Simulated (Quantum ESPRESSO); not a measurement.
**Several settings converged on CsCdCl3 (P4mm, 5 atoms in the cell)**

```yaml
crystal:
  lattice:
    - [5.28019, 0.00000, 0.00000]
    - [0.00000, 5.28019, 0.00000]
    - [0.00000, 0.00000, 5.28019]
  atoms:
    - { symbol: Cs, position: [0.00000, 0.00000, 0.00947] }
    - { symbol: Cd, position: [0.50000, 0.50000, 0.50000] }
    - { symbol: Cl, position: [0.00000, 0.50000, 0.50000] }
    - { symbol: Cl, position: [0.50000, 0.00000, 0.50000] }
    - { symbol: Cl, position: [0.50000, 0.50000, 0.00000] }
```

Base method: LDA (PZ), GBRV 1.5 ultrasoft (LDA) pseudopotentials (plane waves; Quantum ESPRESSO 7.5).

Base settings: ecutwfc = 40 Ry; ecutrho = 200 Ry; occupations = fixed; potentials = {Cs: cs_lda_v1.uspp.F.UPF, Cd: cd_lda_v1.uspp.F.UPF, Cl: cl_lda_v1.4.uspp.F.UPF}; K_POINTS = automatic 2 2 2 0 0 0; nbnd = 23; conv_thr = 1e-10 Ry.

The count of work is k-points × plane waves × bands × iterations; it is no time. Core times come from one kind of shared machine, to one figure; runs under 30 s give none.

**The plane-wave cutoff**

Moved along: ecutrho.

The second cell is the first with its lattice scaled by 0.98.

The mesh stays at the base's, so the ladder's end is converged at best in this setting alone.

Only quantities that move along the ladder and can be compared are tabulated; the gap is left out on so coarse a mesh.

```tsv
ecutwfc	free energy less the last step's (meV/atom)	energy of the compressed cell less the first (meV/atom)	pressure (GPa)	largest difference of a force vector from the last step's (eV/Å)	count of work / last
14 Ry	6699.45	132.67	-145.25	0.011	0.064
16 Ry	2980.83	-222.96	-76.17	0.003	0.070
22 Ry	229.15	-37.05	-10.71	0.001	0.12
36 Ry	28.84	-22.00	-3.21	0.000	0.23
40 Ry	24.33	-22.17	-3.06	0.000	0.30
96 Ry	0.00	-22.18	-3.05	0.000	1.0
```

Pressure within 0.1 GPa of the last step: 40 Ry meets this, at 0.30 of the last step's count of work, but 60 Ry (next table) is off by 0.16 GPa again, as 36 Ry is. The pressure is thus not settled to 0.1 GPa from 40 Ry on.

Coarsest ecutwfc that holds the free energy within 5 meV/atom: not settled: the last two steps still differ by 24 meV/atom, over half the tolerance, so the ladder does not show it.

Coarsest ecutwfc that holds the energy of the compressed cell less the first within 1 meV/atom of the last step, with all finer ones: 36 Ry, at 0.23 of the last step's count of work; the step before is off by 15 meV/atom.

At the lowest cutoff the pressure lies 142 GPa under the last step's, the usual sign of Pulay stress in an incomplete plane-wave basis.

**The cutoff on other steps, with the same potential files**

Moved along: ecutrho.

The second cell is the first with its lattice scaled by 0.98.

The mesh stays at the base's, so the ladder's end is converged at best in this setting alone.

Only quantities that move along the ladder and can be compared are tabulated; the gap is left out on so coarse a mesh.

```tsv
ecutwfc	free energy less the last step's (meV/atom)	energy of the compressed cell less the first (meV/atom)	pressure (GPa)	count of work / last
18 Ry	1280.53	-112.55	-39.22	0.11
28 Ry	43.68	-22.26	-3.37	0.21
60 Ry	5.82	-22.08	-3.21	0.65
80 Ry	0.00	-22.16	-3.01	1.0
```

Coarsest ecutwfc that holds the pressure within 1 GPa of the last step, with all finer ones: 28 Ry, at 0.21 of the last step's count of work; the step before is off by 36 GPa.

Coarsest ecutwfc that holds the free energy within 5 meV/atom: not settled: the last two steps still differ by 5.8 meV/atom, over half the tolerance, so the ladder does not show it.

Coarsest ecutwfc that holds the energy of the compressed cell less the first within 0.2 meV/atom of the last step, with all finer ones: 28 Ry, at 0.21 of the last step's count of work; the step before is off by 90 meV/atom.

At the lowest cutoff the pressure lies 36.2 GPa under the last step's, the usual sign of Pulay stress in an incomplete plane-wave basis.

**The relaxed cell against the cutoff**

On CsCdCl3 (Pm-3m, 5 atoms in the cell): atoms on their sites.

In this ladder: calculation = vc-relax; tprnfor = default; tstress = default. Moved along: ecutrho.

The mesh stays at the base's, so the ladder's end is converged at best in this setting alone.

Only quantities that move along the ladder and can be compared are tabulated; the gap is left out on so coarse a mesh.

| ecutwfc | relaxed volume (Å³/atom) | relaxation steps | core time / last (rough) |
|---|---|---|---|
| 20 Ry | 24.123 | 3 | – |
| 28 Ry | 26.843 | 5 | 0.2 |
| 40 Ry | 27.003 | 5 | 0.4 |
| 80 Ry | 26.964 | 5 | 1 |

Coarsest ecutwfc that holds the relaxed volume within 0.135 Å³/atom of the last step, with all finer ones: 28 Ry, at about 0.2 of the last step's time; the step before is off by 2.8 Å³/atom.

At the lowest cutoff the cell relaxes to a volume 11 % smaller than at the highest.

On the base run: the cell is a cubic perovskite form, while CsCdCl3 is hexagonal at ambient conditions. The starting cell comes from a database of computed structures (which also holds hypothetical and non-ambient phases and stackings), without a prior relaxation at this level. Its lattice was rescaled by up to half a per cent. One atom was moved a little off its site on purpose.
